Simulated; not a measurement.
Consider PbTiO3 in the cubic perovskite structure (space group Pm-3m, No. 221; a = 3.9355 Å). Axes: x, y, z lie along the cube axes.

The values are results of r2SCAN (PAW; 500 eV plane waves; spin-orbit coupling left out), earlier PAW set, not measurements.

Perturbation: the cell is scaled by 1.0043 in all directions, atoms relaxed at fixed cell.

Problem. Predict the stress tensor and what it implies for the stiffness.

Solution. Stress of the strained cell less that of the base (GPa, compression positive):
```
  -2.41    0.00    0.00
   0.00   -2.41    0.00
   0.00    0.00   -2.41
```

Then B = −ΔP/(ΔV/V₀) with ΔV/V₀ = 0.0130 gives secant stiffness values (nonlinear terms included at this strain): B ≈ 186 GPa.

No phonon test of stability was made. All final runs are without spin polarisation. Many cubic perovskites are stable only at high temperature; tilts and polar distortions were not tested. This is not the structure that PbTiO3 has at room temperature and ambient pressure.
